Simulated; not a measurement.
**(Hf,La)(O,F)O: HfLa$_{7}$F$_{7}$O$_{9}$**

A 24-atom cell of (Hf,La)(O,F)O started in the baddeleyite structure, site fractions Hf 0.125, La 0.875, O 0.125, F 0.875, short-range order -0.14 among the nearest mixed sites of the first mixed sublattice (0 is random, a negative value favours unlike neighbours), space group P1 at the end.

Levels used, each named beside its values: PBE (plane waves to 420 eV, PAW); PBE with spin-orbit coupling (plane waves to 420 eV, PAW); HSE06 (plane waves to 420 eV, PAW). Geometries and values that name no level are of the first. Values not marked SOC have no spin–orbit coupling; PBE gaps are too small against experiment. Its k-point mesh 4×4×4, Fermi–Dirac width 0.01 eV. HSE06 ran on meshes of its own (3×3×3); its edges and gaps are taken over the mesh and over extra points off it, mostly where PBE has its edges.

The volume per atom is 16.65 Å³ and the La–O bonds (within 1.22 times the sum of covalent radii) is 2.426 Å on average, from 2.342 to 2.610 (29). The F–La bonds (within 1.22 times the sum of covalent radii) is 2.545 Å on average, from 2.351 to 2.946 (20) and the Hf–O bonds (within 1.22 times the sum of covalent radii) is 2.079 Å on average, from 1.941 to 2.170 (5). The check of the structure type comes out as not passed: over a tenth of the atoms count other neighbours than the ideal type within 1.2 times their shortest bond (scaled by covalent radii), so no mixing enthalpy is given and the PBE gap over the mesh and listed points off it is 4.43 eV. The HSE06 gap (3×3×3 mesh) is 6.10 eV and the PBE+SOC gap over the mesh and listed points off it is 4.43 eV.

```xyz
24
Lattice="5.0397 -0.0587 5.8802 -5.9603 5.8881 -0.1671 -5.8900 -5.8179 -0.1087" Properties=species:S:1:pos:R:3 pbc="T T T"
La    -4.8820     2.7511     4.0764
La    -4.8097    -3.0322     4.0579
La    -2.1084     2.9503     1.6119
La    -1.9857    -2.8437     1.6362
La     3.3955    -0.1688     4.6333
La    -2.3129    -0.1160     4.6155
Hf    -4.1329    -0.0410     1.2754
La   -10.3245     0.1381     1.1180
O      1.8125    -1.4863     5.8992
O     -3.9245    -1.5419     5.7333
O     -3.0873     1.3515     0.0524
O     -8.7311     1.5242    -0.1309
O     -3.3910     1.3186     2.7951
O     -3.2245    -4.3989     2.9323
O     -3.5753     4.3825     2.8258
O     -3.6092    -1.4064     2.7537
F     -5.6425     2.6278     1.6862
F     -5.6461    -3.5095     1.4271
F     -1.2023     3.5544     4.0174
F     -1.2254    -2.3494     4.0845
O     -6.0018    -0.2394     0.7923
F     -0.7557    -0.6774     1.0697
F     -6.1786     0.6733     4.5759
F     -0.1835     0.6777     3.7145
```
